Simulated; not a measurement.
## One structure in several materials: (100) film, 9 layers, bare

These are PBE (plane waves to 420 eV, PAW) values and carry that method's errors.

Model cells with vacuum, each cut from its own PBE crystal and relaxed in the symmetry of the start; in-plane lattice held, smallest surface cell. Spin was allowed only where a name says so.

Spin-orbit coupling is left out.

```json
[
 {"material": "NaCl (rock salt)", "gap (eV)": "4.98"},
 {"material": "KCl (rock salt)", "gap (eV)": "4.94"},
 {"material": "NaF (rock salt)", "gap (eV)": "(withheld)"},
 {"material": "CaO (rock salt)", "gap (eV)": "2.97"},
 {"material": "LiCl (rock salt)", "gap (eV)": "(withheld)"},
 {"material": "MgO (rock salt)", "gap (eV)": "3.64"},
 {"material": "LiH (rock salt)", "gap (eV)": "2.41"},
 {"material": "SrO (rock salt)", "gap (eV)": "2.50"},
 {"material": "LiF (rock salt)", "gap (eV)": "6.83"}
]
```

Problem. Complete the blanks.

Solution. 
- NaF (rock salt), gap (eV): 5.69
- LiCl (rock salt), gap (eV): 5.89
